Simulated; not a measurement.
Input and output of a self-consistent single point for MoRu (P-6m2, 2 atoms in the cell) (unnamed code).

Method: LDA (PW92) with spin-orbit coupling, PAW files made with PBE (plane waves; the unnamed code).

```
CELL_PARAMETERS angstrom
      2.80380     0.00000     0.00000
     -1.40190     2.42816     0.00000
      0.00000     0.00000     4.50612
ATOMIC_POSITIONS crystal
  Mo 0.66667 0.33333 0.00000
  Ru 0.33333 0.66667 0.50000
```

Reference input (self-consistent single point, DFT, LDA (PW92), plane waves, PAW files made with PBE): kpoints.mp_grid.grid = 13 13 7; hamiltonian.xc = lda; hamiltonian.pseudopotentials = {kind: paw} (an earlier, softer set of the program's PAW files); scf.occupations.method = fermi_dirac; scf.occupations.width = 0.1 eV. This run's input differs from it in these lines:

Unnamed-code input:
```diff
@@ -16,3 +16,6 @@
     paw: { folder: ./paw }
-    kind: paw
+    kind: paw_fr
+magnetization:
+  noncollinear: true
+  spin_orbit: true
 scf:
```

The program printed (abridged):

```
SCF iter   1: F=—  HF=-10605.134296 eV  |F-HF|=—  |Δ(HF+E_count)|=         —  Δρ=1.23e-1  dr2=5.01e0  dr2_m=0.00e0 (ungated)  ethr=3.10e-3  |M|=0.00e0 ∫|m|=0.00e0 μB  |m|>n=0.0e0 m-floor=0.0e0 τ_xc=0.0e0  β_m=0.30  ⟨swp⟩=7.1  Hψ=14676  notcnv=0
all-band conjugate gradients solve this SCF's bands
preconditioner: auto → none
   [... lines left out ...]
SCF iter   9: F=—  HF=-10603.575366 eV  |F-HF|=—  |Δ(HF+E_count)|=   1.15e-6  Δρ=2.35e-5  dr2=2.75e-7  dr2_m=0.00e0 (ungated)  ethr=1.66e-8  |M|=0.00e0 ∫|m|=0.00e0 μB  |m|>n=0.0e0 m-floor=0.0e0 τ_xc=0.0e0  β_m=0.66  ⟨swp⟩=2.2  Hψ=4685  notcnv=0  defer=7
SCF iter  10: F=-10603.575366 eV  HF=-10603.575366 eV  |F-HF|=6.98e-10  |Δ(HF+E_count)|=   2.07e-8  Δρ=3.68e-6  dr2=1.25e-9  dr2_m=0.00e0 (ungated)  ethr=3.33e-10  |M|=0.00e0 ∫|m|=0.00e0 μB  |m|>n=0.0e0 m-floor=0.0e0 τ_xc=0.0e0  ⟨swp⟩=4.1  Hψ=10154  notcnv=0
SCF 1 converged in 10 iterations: F = -10603.575366 eV  dr2 = 1.25e-9
Magnetization: |M| = 0.0000 μB,  M = (+0.0000, +0.0000, +0.0000) μB
Absolute magnetization: 0.0000 μB (∫|m|)
  site 0: m = (+0.0000, +0.0000, +0.0000) μB, |m| = 0.0000 μB  (R = 1.14 Å)
  site 1: m = (+0.0000, +0.0000, +0.0000) μB, |m| = 0.0000 μB  (R = 1.14 Å)
Free energy (F): -10603.575366 eV
Internal energy: -10603.506053 eV  (E = F + TS)
E sigma→0 (E₀):  -10603.540710 eV
Entropy (-TS):   -0.069313 eV (-34.656 meV/atom)
Fermi energy:    20.211938 eV
--- Forces (eV/Å), atoms counted from 1 ---
  atom   1  Mo    -0.00000000     0.00000000     0.00000000
  atom   2  Ru    -0.00000000     0.00000000     0.00000000
--- Stress (GPa, compression-positive) ---
      -22.020995       0.000000       0.000000
        0.000000     -22.020995       0.000000
        0.000000       0.000000     -23.668768
  P = ⅓ Tr σ = -22.5703 GPa (-225.703 kbar)
  The stress holds the Pulay correction. Without it, at fixed plane waves, as pw.x and ABINIT print it: P = -22.7142 GPa
```

The run converged in 10 iterations. Against the reference run the pressure goes from -22.71 to -22.57 GPa.

The starting cell comes from a database of computed structures (which also holds hypothetical and non-ambient phases and stackings), without a prior relaxation at this level. Its lattice was rescaled by a random factor within 2.5 % of one. With a pressure of about -23 GPa the cell is away from its equilibrium volume at this level. The unnamed code's pressure includes its estimate of the finite-basis (Pulay) stress.
